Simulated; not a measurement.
## YF₂ (model structure, trigonal-prismatic layers as in MoS2, but stacked with Y directly above Y as in 2H-NbS2, P6₃/mmc, No. 194, 6 atoms in the cell): properties by level of theory

```tsv
level (code)	lattice constant a (Å)	lattice parameter c (Å)	cohesive energy (eV/atom)
LDA	3.342	8.884	6.18
PBE	3.407	11.402	5.32
PBEsol	3.356	10.477	5.63
PBE-D3(BJ)	3.391	9.752	5.46
r²SCAN	3.394	9.663	5.35
r²SCAN+rVV10	3.391	9.178	5.47
```

The program's density-functional and Hartree–Fock values are scalar-relativistic unless marked +SOC, with PAW data made under PBE.

Free atoms are spin-polarised, in the lowest state found; at levels without +SOC their spin–orbit coupling is left out.

Computed values are for the static lattice.

A model structure was made by putting elements into a prototype or built by hand; it is no filed structure, need not be a known phase, and can be a saddle point held by its symmetry.

The program is a first-principles code.
